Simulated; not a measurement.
Base system: SnO$_{2}$ (space group P4_2/nmc, No. 137; a = 3.558 Å, c = 5.403 Å; a hypothetical phase, not in the database extracts checked; tetragonal-zirconia type, a distorted fluorite structure).

Now apply this change: a negative pressure, −2 GPa.

Levels (PAW): PBEsol (420 eV, no spin-orbit coupling); PBEsol+SOC (420 eV, noncollinear with spin-orbit coupling).

The geometry is relaxed with PBEsol.

| Property | Result |
|---|---|
| PBEsol lowest conduction level above the VBM at special points | Γ 0.87 eV; Z 3.42 eV; X 4.44 eV; R 4.71 eV |
| PBEsol width of the top valence band | 1.28 eV |
| PBEsol pressure | -2.00 GPa |
| PBEsol gap character | indirect, M → Γ |

Problem. What does PBEsol+SOC give at this geometry for the lowest conduction level above the VBM at special points, width of the top valence band, pressure and gap character?

Solution. The lowest conduction level above the VBM at special points goes from Γ 0.87 eV; Z 3.42 eV; X 4.44 eV; R 4.71 eV to Γ 0.87 eV; Z 3.42 eV; X 4.44 eV; R 4.72 eV; the width of the top valence band hardly moves (1.28 eV against 1.27 eV); the pressure hardly moves (-2.00 GPa against -2.06 GPa); the gap character stays indirect, M → Γ.

Single points use the geometry relaxed with PBEsol. The spin-orbit shifts are approximate. Load acts through the strain it causes; cell and atoms are relaxed under it. No phonon test of stability was made. No dispersion term is included in the PBEsol runs.
